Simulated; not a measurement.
A stack in vacuum: MoTe2 (1×1) on TiSe2 (1×1), started at antiparallel, no shift (TiSe2 octahedral (1T); MoTe2 trigonal-prismatic (1H); facing Te atop Se, which symmetry holds and which is mostly a maximum against sliding; layers strained to one cell).

These are PBE+D3(BJ) (plane waves to 420 eV, PAW) values and carry that method's errors. No spin–orbit coupling; the runs are not spin-polarised; with elements this heavy it can move edges by tenths of an eV. Its k-point mesh 15×15×1, Fermi–Dirac width 0.05 eV. A dipole correction is on.

Problem. Predict its spacing, binding and band alignment.

Solution. 
* **gap between facing atomic planes**: 3.67 Å
* **step of the vacuum level across the stack (top less bottom)**: -0.59 eV
* **in-plane strain of MoTe2 against the same sheet relaxed alone**: -0.6 %
* **interaction energy of the frozen layers**: -23.4 meV/Å²
* **interaction energy without the D3 term at this geometry**: +3.6 meV/Å²
* **work functions of the lower and upper faces**: 5.32 and 4.73 eV
* **electron and hole barriers of MoTe2, by shifting the isolated sheet's edges rigidly with the potential inside it**: 1.12 and 0.08 eV
* **work function of the TiSe2 layer alone, frozen as in the stack, on the side that would face MoTe2**: 5.27 eV
* **electron barrier by the Schottky–Mott rule, from the layers frozen as in the stack**: 1.67 eV
